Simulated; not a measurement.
System: Li2O2 (P6₃/mmc, No. 194). Method: PBE-D3(BJ) (plane waves, PAW).

Settings: plane-wave cutoff 500 eV, scalar-relativistic PAW data made under PBE.

Computed at the level's own relaxed cell.

Q: Estimate the equilibrium volume per atom, lattice parameter a and lattice parameter c that the calculation returns.

A: 
- equilibrium volume per atom: 7.87 Å³/atom
- lattice parameter a: 3.107 Å
- lattice parameter c: 7.535 Å

Note: the relaxation could not lower the start's symmetry, so the cell can be a saddle point above a distorted one.

Computing time: very roughly 50 core-seconds.
